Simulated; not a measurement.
A self-consistent single point of Cd₂SeS (P3m1, 4 atoms in the cell) with the unnamed code.

Computed with HSE06, harder PAW files (source: dft) made with PBE (plane waves; the unnamed code).

```
CELL_PARAMETERS angstrom
      4.27358     0.00000     0.00000
     -2.13679     3.70103     0.00000
      0.00000     0.00000     6.96863
ATOMIC_POSITIONS crystal
  Cd 0.00000 0.00000 0.49023
  Cd 0.33333 0.66667 0.00964
  Se 0.33333 0.66667 0.62575
  S  0.00000 0.00000 0.12238
```

Reference input (self-consistent single point, DFT, HSE06, plane waves, default PAW files made with PBE): basis.ecutwfc = 420 eV; kpoints.mp_grid.grid = 5 5 3; hamiltonian.xc = hse06; hamiltonian.pseudopotentials = {kind: paw} (the program's default PAW files); scf.occupations.method = gaussian; scf.occupations.width = 0.05 eV. This run's input differs from it in these lines:

Unnamed-code input:
```diff
@@ -10,4 +10,2 @@
     - { symbol: S, position: [0.000000, 0.000000, 0.122380] }
-basis:
-  ecutwfc: 420.0
 kpoints:
@@ -16,3 +14,3 @@
   xc: hse06
-  pseudopotentials: { kind: paw }
+  pseudopotentials: { kind: paw, source: dft }
 scf:
```

Log, with long lists cut:

```
   [... inner SCF lines left out ...]
SCF 1 stopped early in 6 iterations: F = -22885.480984 eV  dr2 = 4.82e-5
Functional: x = pbe(κ = 0.804, μ = 0.2195149727645171) + 0.25 (exact − pbe) at short range (hse, ω = 0.20786987370883472 Å⁻¹), c = pbe(β = 0.06672455060314922); HSE06 as pw.x's `hse` composes it (authors' and Libxc's form: `xc: wpbeh`)
Exchange kernel: α = 0.2500, screened, ω = 0.2079 Å⁻¹, Wigner–Seitz truncation, v(0) = 1045.8928 eV·Å³, q-mesh 5×5×3, nearest image of the exchange supercell L = 20.91 Å, pair-density grid 20×20×36, without the augmentation charges, whose exchange [...]
   [... lines left out ...]
hybrid outer 2: dexx = +7.077e-7 eV, tail = 2.20e-8 eV, Δε = 9.30e-3 eV (about 2.35e-4 eV left of the loop's levels), ΔF = 8.58e-3 eV/Å (tail 1.04e-3)
Exchange kernel: α = 0.2500, screened, ω = 0.2079 Å⁻¹, Wigner–Seitz truncation, v(0) = 1045.8928 eV·Å³, q-mesh 5×5×3, nearest image of the exchange supercell L = 20.91 Å, pair-density grid 20×20×36, without the augmentation charges, whose exchange [...]
SCF 4 converged in 2 iterations: F = -22895.112711 eV  dr2 = 1.31e-10
hybrid outer 3: dexx = +5.845e-10 eV, tail = 3.52e-10 eV, Δε = 1.30e-4 eV (about 1.68e-5 eV left of the loop's levels), ΔF = 4.23e-5 eV/Å (tail 1.98e-4)
hybrid SCF converged: 3 outer / 14 inner (+6 warm-up), last move |dexx| = 5.84e-10 eV, tail = 3.52e-10 eV
Stability not checked (fock_operator)
Free energy (F): -22895.112711 eV
Frozen-core exchange: fock
Internal energy: -22895.112711 eV  (E = F + TS)
E sigma→0 (E₀):  -22895.112711 eV
Fermi energy:    7.134635 eV
--- Forces (eV/Å), atoms counted from 1 ---
  atom   1  Cd     0.00000000     0.00000000    -0.02919626
  atom   2  Cd    -0.00000000     0.00000000     0.02247756
  atom   3  Se    -0.00000000    -0.00000000     0.01599627
  atom   4  S      0.00000000     0.00000000    -0.00927254
--- Stress (GPa, compression-positive) ---
       -0.599446      -0.000000       0.000000
       -0.000000      -0.599446      -0.000000
        0.000000      -0.000000      -0.669019
  P = ⅓ Tr σ = -0.6226 GPa (-6.226 kbar)
  The stress holds the Pulay correction. Without it, at fixed plane waves, as pw.x and ABINIT print it: P = -0.6325 GPa
```

The run converged, with 20 iterations in all over 4 SCF loops. Against the reference run the pressure hardly changes (-0.64 to -0.62 GPa), the largest force moves little (0.030 to 0.029 eV/Å) and the gap on the mesh moves little (1.670 to 1.667 eV). The full log also holds: “WARN basis.ecutwfc = 580 eV, the default”.

The starting cell comes from a database of computed structures (which also holds hypothetical and non-ambient phases and stackings), without a prior relaxation at this level. Its lattice was rescaled by a random factor within 2.5 % of one. The unnamed code's pressure includes its estimate of the finite-basis (Pulay) stress.

Cost on one core of a shared machine: roughly 4 min.
